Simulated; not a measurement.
Sc (P6₂22, No. 180, 6 atoms in the cell; start mp-601273; another form than the element's usual one): bulk modulus B0 by level of theory

No measured value is used here.

```tsv
level (code)	value (GPa)	cell (Å³/atom)
LDA	(withheld)	22.45
PBEsol	52.6	23.70
r²SCAN	52.3	24.98
```

Q: Complete the blanks.

A: 
- LDA, value (GPa): 56.4

The crystal itself was run without spin with r²SCAN; a magnetic state was not tried in these runs. LDA, PBEsol, r²SCAN: the bulk modulus is −V dP/dV from two relaxed cells at ±2 % in volume. LDA, PBEsol, r²SCAN: the relaxation could not lower the start's symmetry, so the cell can be a saddle point above a distorted one. Each level is taken at its own relaxed cell. Cutoffs differ between the levels. The program's density-functional and Hartree–Fock values are scalar-relativistic unless marked +SOC, with PAW data made under PBE.

A start named mp-… is a Materials Project structure, which need not be a measured phase.
